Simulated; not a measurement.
**V5Si3 (space group I4/mcm, No. 140)**

```xyz
16
Lattice="-4.6544 4.6544 2.3386 4.6544 -4.6544 2.3386 4.6544 4.6544 -2.3386" Properties=species:S:1:pos:R:3 pbc="T T T"
V      0.6957     7.2153     0.0000
V      3.9588    -2.5608     2.3386
V      2.0936     0.6957     0.0000
V      2.5608     3.9588     2.3386
V      0.6957     2.0936     2.3386
V      3.9588     2.5608     0.0000
V      2.0936    -0.6957     2.3386
V      2.5608     5.3501     0.0000
V      4.6544     0.0000     1.1693
V      0.0000     4.6544     1.1693
Si     6.1998     1.5454     0.0000
Si    -1.5454     3.1090     2.3386
Si     3.1090     1.5454     2.3386
Si     1.5454     3.1090     0.0000
Si     0.0000     0.0000     3.5079
Si     0.0000     0.0000     1.1693
```

All numbers come from PBEsol/PAW, no SOC. Settings: 9×9×9 k-points, 0.05 eV Fermi–Dirac smearing.

```json
{
  "volume_per_atom": "12.67 Å³",
  "density": "5.55 g/cm³",
  "band_gap": "zero",
  "total_energy": "-2037.008 eV/atom (σ→0; compares only within this code and set-up)"
}
```

Whether these cells are dynamically stable was not tested. Seeded moments were not kept for the base. All final runs are without spin polarisation.
